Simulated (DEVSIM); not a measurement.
Structure: TiN/SiO2/p-Si capacitor, at 300 K.

Layer 1 from the left is SiO2, thickness (nm) 10.0. Layer 2 from the left is Si, thickness (nm) 3200, Na (cm⁻³) 3.2e16.

Metal gate on the left, work function 4.7 eV. Fixed charge at the semiconductor interface -1.1e11 cm⁻² (in units of +e); interface traps 1e10 cm⁻² eV⁻¹, uniform in energy, neutral level at 0.3 of the gap above the valence band.

This is a model device: material constants are rounded textbook-type values typed into the input, and sizes, dopings and lifetimes were drawn at random. Values at 300 K.

SiO2: gap (eV) 9, affinity (eV) 0.9, permittivity 3.9. Si: gap (eV) 1.124, affinity (eV) 4.05, permittivity 11.7, Nc (cm⁻³) 2.86e19, Nv (cm⁻³) 3.1e19.

Model (solved in DEVSIM): 1D Poisson equation in equilibrium, Boltzmann statistics, complete ionisation; no quantum confinement or tunnelling. Metal contacts follow the ideal Schottky-Mott rule: no Fermi-level pinning, no interface dipoles.

### Question
What does the simulation give for the flat-band voltage, the minimum of the low-frequency capacitance?

### Answer
flat-band voltage -0.25 V; minimum of the low-frequency capacitance 0.0574 μF/cm².
